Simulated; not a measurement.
Subject: the formation energy of NiSi (Pnma) from the elements. Reaction: Si (diamond) + Ni (fcc) → NiSi (Pnma). Negative: the products are lower in energy. The value is per atom of the solid.

NiSi (Pnma), 8 atoms in the cell; spin state with PBE: no moments, k-point mesh 10×8×6 on the run's own vectors.
```cif
data_Ni4Si4
_chemical_formula_sum 'Si4 Ni4'
_space_group_name_H-M_alt 'Pnma'
_space_group_IT_number 62
_space_group_name_Hall '-P 2ac 2n'
_cell_length_a 5.15655
_cell_length_b 3.37424
_cell_length_c 5.61927
_cell_angle_alpha 90.000
_cell_angle_beta 90.000
_cell_angle_gamma 90.000
loop_
_space_group_symop_operation_xyz
  'x, y, z'
  '-x, -y, -z'
  '-x+1/2, -y, z+1/2'
  'x+1/2, y, -z+1/2'
  'x+1/2, -y+1/2, -z+1/2'
  '-x+1/2, y+1/2, z+1/2'
  '-x, y+1/2, -z'
  'x, -y+1/2, z'
loop_
_atom_site_label
_atom_site_type_symbol
_atom_site_symmetry_multiplicity
_atom_site_Wyckoff_symbol
_atom_site_fract_x
_atom_site_fract_y
_atom_site_fract_z
_atom_site_occupancy
Si1 Si 4 c 0.17874 0.25000 0.58402 1
Ni1 Ni 4 c 0.00830 0.25000 0.18846 1
```

Si (diamond, Fd-3m), 2 atoms in the cell, k-point mesh 10×10×10 on the run's own vectors. Conventional cell: a = 5.470 Å, b = 5.470 Å, c = 5.470 Å, α = 90.00°, β = 90.00°, γ = 90.00°.

Ni (fcc, Fm-3m), 1 atom in the cell; spin state with PBE: net moment 0.6 μB a cell, k-point mesh 30×30×30 on the run's own vectors. Conventional cell: a = b = c = 3.5208 Å, α = β = γ = 90.00°.

All numbers come from an electronic-structure code, plane waves with PAW, the program's default PAW set, cutoff 500 eV. The structures are at rest with PBE; other levels are single points on them. Neutral cells; Fermi-Dirac smearing of at most 0.10 eV in the solids, energies taken to zero width. The lattices are those relaxed with PBE, so at other levels the solids can be strained. A dispersion term (D3(BJ), or D4 for r2SCAN) was computed beside these levels and is taken off wherever the name lacks it. Nuclei at rest; no vibrational terms. Cells are local rest points, mostly with their start's symmetry. No search over spin orders was made beyond those shown.

Q: Give the value at the level r2SCAN.

A: -0.48 eV/atom, for Si (diamond) + Ni (fcc) → NiSi (Pnma).
